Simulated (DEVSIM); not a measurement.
Structure: Al/ZrO2/SiO2/n-Si capacitor, at 250 K.

| layer (left to right) | material | thickness (nm) | Nd (cm⁻³) |
|---|---|---|---|
| 1 | ZrO2 | 5.20 | - |
| 2 | SiO2 | 0.840 | - |
| 3 | Si | 2400 | 5.6e16 |

Metal gate on the left, work function 4.1 eV. Fixed charge at the semiconductor interface 0 cm⁻² (in units of +e); no interface traps.

This is a model device: material constants are rounded textbook-type values typed into the input, and sizes, dopings and lifetimes were drawn at random. Values at 300 K; Nc and Nv go as T^1.5, mobilities as T to minus their exponent, the gap by Varshni's rule with the affinity fixed.

| parameter | ZrO2 | SiO2 | Si |
|---|---|---|---|
| gap (eV) | 5.7 | 9 | 1.124 |
| affinity (eV) | 2.6 | 0.9 | 4.05 |
| permittivity | 25 | 3.9 | 11.7 |
| Nc (cm⁻³) | - | - | 2.86e19 |
| Nv (cm⁻³) | - | - | 3.1e19 |
| Varshni α (eV/K) | - | - | 0.000473 |
| Varshni β (K) | - | - | 636 |

DEVSIM, 1D Poisson equation in equilibrium, Boltzmann statistics, complete ionisation; no quantum confinement or tunnelling. Metal contacts follow the ideal Schottky-Mott rule: no Fermi-level pinning, no interface dipoles.

The interface trap density was swept, all else fixed.

| interface trap density (cm^-2 eV^-1) | minimum of the low-frequency capacitance (μF/cm²) | flat-band voltage (V) | threshold voltage (band bending 2φF) (V) |
|---|---|---|---|
| 0 | 0.0766 | -0.08 | -1.01 |
| 1e10 | 0.0781 | -0.08 | -1.02 |
| 1e11 | 0.0914 | -0.07 | -1.02 |
| 3e11 | 0.120 | -0.06 | -1.02 |
| 1e12 | 0.215 | -0.03 | -1.03 |
| 2e12 | (withheld) | 0.02 | (withheld) |

Problem. What belongs in the gaps?

Solution. 
- 2e12, minimum of the low-frequency capacitance (μF/cm²): 0.336
- 2e12, threshold voltage (band bending 2φF) (V): -1.05
